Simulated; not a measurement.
A calculation on LiAlO₂ (R-3m, No. 166, 4 atoms in the cell; start mp-8001; a measured phase of this formula has another space group) returned lattice constant a 2.772 Å, lattice parameter c 13.940 Å, cohesive energy 6.44 eV/atom.

Problem. Which level of theory produced these numbers?
(A) r²SCAN
(B) r²SCAN+rVV10
(C) PBE-D3(BJ)
(D) LDA

Solution. D, LDA

The others give: r²SCAN+rVV10 2.791 Å, 14.099 Å, 5.78 eV/atom; PBE-D3(BJ) 2.799 Å, 14.097 Å, 5.78 eV/atom; r²SCAN 2.796 Å, 14.157 Å, 5.69 eV/atom.

Unless a cell is named, each level is at its own relaxed cell (LDA 7.73, PBE-D3(BJ) 7.97, r²SCAN 7.99, r²SCAN+rVV10 7.93 Å³/atom).

Caveats: the relaxation could not lower the start's symmetry, so the cell can be a saddle point above a distorted one (r²SCAN+rVV10, PBE-D3(BJ), r²SCAN, LDA). The program's density-functional and Hartree–Fock values are scalar-relativistic unless marked +SOC, with PAW data made under PBE.

A start named mp-… is a Materials Project structure, which need not be a measured phase.
